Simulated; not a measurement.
**Worked sum: surface energy of the Be(0001) slab, the mean of its two faces**

We look at the surface energy of the Be(0001) slab, the mean of its two faces. Reaction: 16 Be (hcp) → cell A.

A: a slab of Be (hcp, P6₃/mmc) cut along (0001), 16 atoms, hexagonal cell of 2.26 Å (4.4 Å²), symmetry P-3m1, 26.9 Å thick under 16 Å of vacuum, in-plane vectors held at the crystal's; planes from bottom to top: Be × 16; all atoms within 0.5 Å of the crystal's sites, so no reconstruction; spin state with PBE: run without spin.

Setting: static, neutral cells (PAW) whose structures rest at the PBE level. The program runs with its default PAW set. Other levels take these structures. The lattices are those relaxed with PBE, so at other levels the solids can be strained, which adds to the spread. The r2SCAN runs included a D4 dispersion term, which is taken off here; the PBEsol runs had none.

Total energies of the cells in eV, at zero smearing width. They compare only within one column; the weights balance every element.

```
cell              atoms  weight       r2SCAN       PBEsol
----------------  -----  ------  -----------  -----------
A: Be(0001) slab     16      +1  -1492.38304  -1444.52008
Be (hcp)              2      −8   -186.67616   -180.70207
```

r2SCAN: (-1492.38304) − 8 × (-186.67616) = 1.0262 eV; dividing by 2 × 4.440 Å² and converting at 16.022 J/m² per eV/Å² gives 1.85 J/m².

PBEsol: (-1444.52008) − 8 × (-180.70207) = 1.0965 eV; dividing by 2 × 4.440 Å² and converting at 16.022 J/m² per eV/Å² gives 1.98 J/m².
